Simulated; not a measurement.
**Mg: Al on a Mg site, symmetric start**

Consider a 16-atom supercell of Mg in the hcp (Mg type) structure (space group P6_3/mmc, No. 194; a = 3.1864 Å, c = 5.2238 Å) at its relaxed geometry.

Modification: one Mg atom is replaced by Al, atoms relaxed at fixed cell.

All numbers come from PBE (PAW; 420 eV plane waves; without spin-orbit coupling). Settings: 6×6×6 k-points, 0.05 eV Fermi–Dirac smearing.

```json
[
 {"quantity": "pressure", "base": "0.0 GPa", "changed": "-0.8 GPa", "shift": "-0.8 GPa"},
 {"quantity": "energy gained by relaxation", "base": "–", "changed": "0.03 eV", "shift": "–"},
 {"quantity": "largest displacement of a host atom from its site in the perfect cell", "base": "–", "changed": "0.04 Å", "shift": "–"},
 {"quantity": "mean distance from the defect site to its nearest host atoms", "base": "3.19 Å", "changed": "3.16 Å", "shift": "-0.03 Å"}
]
```

Final structure:

```xyz
16
Lattice="6.3728 0.0000 -5.2238 -3.1864 5.5190 0.0000 6.3728 0.0000 5.2238" Properties=species:S:1:pos:R:3 pbc="T T T"
Al     6.3735     1.8400    -1.3059
Mg     4.7663     4.5915    -1.3059
Mg     9.5217     1.8378    -1.3059
Mg     7.9456     4.5677    -1.3059
Mg     6.3751     1.8410     3.9178
Mg     4.7896     4.6050     3.9178
Mg     3.2254     1.8483    -1.3059
Mg     1.6202     4.6286    -1.3059
Mg     1.5792     0.9270     1.3376
Mg    -0.0008     3.6636     1.3376
Mg     4.7917     0.9268     1.2853
Mg     3.1854     3.6787     1.3139
Mg     7.9520     0.9270     1.2743
Mg     6.3720     3.6636     1.2743
Mg     4.7917     0.9268    -3.8972
Mg     3.1854     3.6787    -3.9258
```

Cost of the whole job for the changed cell (relaxation, final SCF and bands): roughly 8 core-minutes.

The cell is small, so the values are those of an ordered compound at a high defect concentration; dilute-limit values will differ. The defect started on the symmetric site and kept its symmetry, so it may sit on a saddle. The defect cell is not spin-polarised.
